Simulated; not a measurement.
The parent structure is Ni₂Si (space group P6_3/mmc, No. 194; a = 3.869 Å, c = 4.917 Å; non-magnetic).

Calculations: PBEsol (PAW; 420 eV plane waves; spin-orbit coupling left out).

Before the change:

* **Volume per atom**: 10.62 Å³

Now apply this change: cell and atoms relaxed at a pressure of 0.7 GPa.

Q: Predict the new volume per atom.

A: The volume per atom falls by 0.03 Å³, from 10.62 Å³ to 10.59 Å³.

Load acts through the strain it causes; cell and atoms are relaxed under it. Stability against distortions was not tested. Seeded moments were not kept for the base. The final runs are not spin-polarised.
